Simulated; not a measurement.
Si on the 1x1 (100) surface of rock-salt TiN (cut with top plane N + Ti), one in a 2x2 cell, started at the site 'top Ti'

Host crystal: rock-salt TiN, a metal or without a clear band gap (PBE).

Level of theory: PBE (plane waves to 420 eV, PAW).

Set-up: 33 atoms, 6.5 Å thick at the start under the adsorbate (thin: gaps and levels are the slab's own); mesh 5x5x1; 0.1 eV smearing; dipole correction on; 16 atoms held, the rest relaxed; symmetry of the start imposed; spin-polarised, no spin-orbit, no U, no dispersion correction. At the end it is bonded to Ti. In PBE this state lies 2.49 eV over the lowest of the starts that converged ('bridge N-Ti (span 2.1 Å)').

| Property | Value |
|---|---|
| adsorption energy against solid silicon (per atom; not a free Si atom) | 3.21 eV |
| work function of the top face | 4.52 eV |
| change of the work function | 1.70 eV |
| change of the step from the bottom to the top vacuum level, against the clean slab | 1.63 eV |
| energy released by relaxation | 0.24 eV |
| height of the binding atom over the mean of the host atoms within 0.3 Å of the top one | 2.667 Å |
| magnetic moment of the cell | 1.72 μB |
| nearest host atoms of the binding atom | Ti at 2.55 Å, N at 3.40 Å, N at 3.40 Å |
| largest move of a host atom | 0.22 Å |
| cost | roughly 30 core-minutes |

A negative adsorption energy means that the adsorbate is more stable on the surface than in its reference.
